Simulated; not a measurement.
Structures of equal composition on the (111) surface of silicon (Si plane on top): (√3x√3)R30° Al adatom at H3; (√3x√3)R30° Al adatom at T4. The slabs share one bottom face, and each structure is named by its start. These are constructed structures in small cells; real faces may alloy, dewet or reconstruct in larger ones, and not all known structures of the face are among them. Slabs of about 13 Å with all that they carry, Fermi-Dirac smearing of 0.025 eV. Bottom of the slabs: F caps. Relaxed from the named starts with such symmetry as they have, on meshes of like density; energies extrapolated to zero smearing; no spin-orbit coupling, no U. Spin-polarised runs, if any, are marked in brackets, and their order is one that fits the cell; the others ran without spin. Where a second, spin-polarised start was run, the lower counts.

Calculation: r2SCAN, at the PBE geometry (plane waves to 500 eV, PAW).

Problem. Put the candidates in order of energy per 1x1 cell, lowest first, for r2SCAN, at the PBE geometry.

Solution. (√3x√3)R30° Al adatom at T4 (0.000 eV), (√3x√3)R30° Al adatom at H3 (0.130 eV)
